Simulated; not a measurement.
A periodic model of amorphous Al30O33N8:

```xyz
71
Lattice="9.4424 0.0000 0.0000 0.0000 9.4424 0.0000 0.0000 0.0000 9.4424" Properties=species:S:1:pos:R:3 pbc="T T T"
Al     8.5673     0.5113     9.3711
Al     1.6313     4.2104     6.1610
Al     9.0880     5.0144     8.4485
Al     1.9834     1.5282     1.1097
Al     8.5114     2.8200     1.2250
Al     5.0317     6.2882     7.6811
Al     3.6938     6.2111     4.8756
Al     1.2112     1.4324     4.9997
Al     2.0590     6.1874     9.0817
Al     3.5278     8.6644     5.9108
Al     7.0663     4.3254     6.1473
Al     6.0393     0.5371     1.6440
Al     1.8578     7.7920     2.6556
Al     8.3061     1.2093     6.4797
Al     5.8476     7.9724     4.0798
Al     6.2940     5.1841     3.0063
Al     8.3334     8.7895     3.9054
Al     6.7546     2.4682     8.5433
Al     4.0558     4.0265     7.2424
Al     0.7606     7.0273     4.8693
Al     3.6347     1.5816     7.8713
Al     7.8697     7.2293     6.7068
Al     5.7879     9.0101     8.2465
Al     8.6531     6.9531     1.4736
Al     9.1104     4.0290     4.1762
Al     3.1406     8.6379     0.4431
Al     4.2544     3.9689     0.4652
Al     3.5895     0.4833     3.3918
Al     1.0975     8.8557     7.3643
Al     3.8328     2.9335     2.8613
O      6.7704     8.9007     2.8772
O      4.4793     0.1557     7.2053
O      5.0257     8.9622     0.4373
O      0.3006     5.9868     0.3389
O      0.2897     1.5727     0.8890
O      9.1923     3.6295     2.5489
O      4.8524     1.4854     2.6082
O      6.3979     7.3997     7.8374
O      1.2743     4.9731     7.7440
O      7.3050     4.4232     4.3910
O      5.1810     6.3412     3.8537
O      2.6791     0.8389     9.1002
O      3.2608     4.6371     5.4844
O      4.9802     4.1728     2.2352
O      7.2462     5.9840     1.8579
O      2.7474     2.8392     7.0145
O      2.7280     1.9794     3.9961
O      4.6251     9.1409     4.5642
O      7.2173     7.7960     5.1292
O      4.1605     7.0886     6.3798
O      0.5065     2.9953     5.4860
O      0.6868     5.2752     4.8921
O      8.0452     5.4694     7.0587
O      2.1310     0.3136     6.1214
O      2.6508     6.9897     1.2430
O      2.8694     3.0945     1.3632
O      8.1255     3.6990     9.1272
O      7.1175     0.5999     7.8222
O      0.0770     0.8059     7.8084
O      8.4121     8.3244     0.4017
O      7.3576     2.7297     6.7512
O      2.2479     7.9013     8.3957
O      5.5253     4.8827     6.6753
N      0.1222     7.6889     6.4453
N      0.0467     7.5647     3.0990
N      7.1752     1.6072     0.7591
N      3.8155     5.3501     8.7261
N      4.9232     2.8191     8.5521
N      2.5101     7.5094     4.3967
N      2.4830     0.0001     2.0675
N      8.9324     0.7835     4.7921
```

These are PBE, scalar-relativistic without spin-orbit coupling (plane waves to 420 eV, PAW) values and carry that method's errors.

Preparation: random packing, a CHGNet melt and quench, and a DFT relaxation. O and N atoms were pushed apart under 1.9 Å during the dynamics, to hinder bonds among them. The hot cell started wider than the set density and was brought back towards it in steps. It is the lowest in DFT energy of 2 quenches. It is a model cell: composition and starting density were chosen by hand, and all elements were melted together. No dispersion term was used. A short ab initio anneal came between quench and relaxation. Its density started from a set value of 2.86 and ended at 2.86 g/cm³. The simulated quench (nominally 150 K/ps over its main leg) is rapid and tends to freeze in more defects than a deposited or slowly cooled glass has. One small periodic cell is one sample of the glass; other quenches scatter about these values. The volume was held where the preparation left it, at a PBE pressure of 3.9 GPa. Stress components on the final sampling reach 7.7 GPa. Cycles of charging lowered its energy after that relaxation.

Bonds are counted up to Al-Al 2.66 Å, Al-O 2.24 Å, Al-N 2.32 Å, O-O 1.58 Å, O-N 1.64 Å, N-N 1.70 Å. Two cations that share two anions don't count as bonded, nor two that share one unless they lie closer than Al-Al 2.59 Å.

Give the coordination numbers, mean bond lengths and angles.


| Quantity | Result |
|---|---|
| Mean coordination of Al by anions | 4.23 (23 with 4, 7 with 5) |
| Mean coordination of O | 2.94 (3 with 2, 29 with 3, 1 with 4) |
| Mean coordination of N | 3.75 (2 with 3, 6 with 4) |
| Mean Al-O bond | 1.818 Å (spread 0.075 Å, 97 counted) |
| Mean Al-N bond | 1.887 Å (spread 0.080 Å, 30 counted) |
| Bond angle at Al | mean 108.1°, spread 18.3° |
| Bond angle at O | mean 117.5°, spread 19.2° |
| Bond angle at N | mean 110.0°, spread 17.9° |

Which atoms depart from the most common coordination of their element?

Al1 has 5 (O60 1.70 Å, O35 1.85 Å, O59 1.85 Å, N66 1.96 Å, O58 2.12 Å); Al2 has 5 (O51 1.79 Å, O39 1.79 Å, O43 1.82 Å, O52 1.91 Å, O46 1.96 Å); Al9 has 5 (O62 1.86 Å, O55 1.89 Å, O34 1.90 Å, O39 1.97 Å, N67 1.98 Å); Al10 has 5 (O50 1.76 Å, O54 1.79 Å, O48 1.80 Å, O32 1.86 Å, N69 2.16 Å); Al18 has 5 (N68 1.86 Å, O61 1.91 Å, N66 1.92 Å, O57 1.93 Å, O58 2.04 Å); Al19 has 5 (O46 1.78 Å, O63 1.79 Å, N68 1.98 Å, N67 2.00 Å, O43 2.02 Å); Al26 has 5 (O42 1.88 Å, O62 1.89 Å, O55 1.90 Å, O33 1.91 Å, N70 1.93 Å); O36 has 2 (Al25 1.68 Å, Al5 1.69 Å); O45 has 2 (Al16 1.69 Å, Al24 1.75 Å); O58 has 4 (Al23 1.74 Å, Al14 1.89 Å, Al18 2.04 Å, Al1 2.12 Å); O60 has 2 (Al1 1.70 Å, Al24 1.76 Å); N64 has 3 (Al22 1.78 Å, Al29 1.78 Å, Al20 1.82 Å); N71 has 3 (Al17 1.79 Å, Al14 1.85 Å, Al8 1.85 Å).

List the pairs of like atoms that count as bonded by the rules above.

There are none by these rules.
